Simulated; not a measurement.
Consider SrTe in the rock salt structure (space group Fm-3m, No. 225).

```yaml
crystal:
  lattice:
    - [0.00000, 3.30333, 3.30333]
    - [3.30333, 0.00000, 3.30333]
    - [3.30333, 3.30333, 0.00000]
  atoms:
    - { symbol: Sr, position: [0.00000, 0.00000, 0.00000] }
    - { symbol: Te, position: [0.50000, 0.50000, 0.50000] }
```

Cartesian axes are those of the cell as printed.

All numbers come from PBEsol (PAW, scalar-relativistic without spin-orbit coupling).

Strains are applied to the cell and any free atomic positions relax; under biaxial strain the out-of-plane vector relaxes too; under stress the whole cell relaxes.

One change was made to it. Results:

The valence-band top at Γ (three highest levels, from the VBM) becomes 0.00, -0.01, -0.01 eV (base: 0.00, 0.00, 0.00 eV); the smallest direct gap shrinks by 0.02 eV to 2.31 eV; the band gap decreases by 0.02 eV to 1.55 eV.

Task: Which change produced these results?
(A) uniaxial stress, 3 GPa compression along z
(B) biaxial strain +1.62 %, plane normal [001], relaxed out of plane
(C) biaxial strain +4.22 %, plane normal [111], relaxed out of plane
(D) uniaxial strain ε_xx = −0.58 %
(E) biaxial strain −3.23 %, plane normal [111], relaxed out of plane

Result: D, uniaxial strain ε_xx = −0.58 %. For comparison, the band gap in the other runs: uniaxial stress, 3 GPa compression along z gives 1.46 eV; biaxial strain −3.23 %, plane normal [111], relaxed out of plane gives 1.34 eV; biaxial strain +4.22 %, plane normal [111], relaxed out of plane gives 1.42 eV; biaxial strain +1.62 %, plane normal [001], relaxed out of plane gives 1.62 eV.

Spin-orbit coupling, missing from the scalar runs, can matter with Te. Beyond what the load breaks, stability against distortions was not tested.
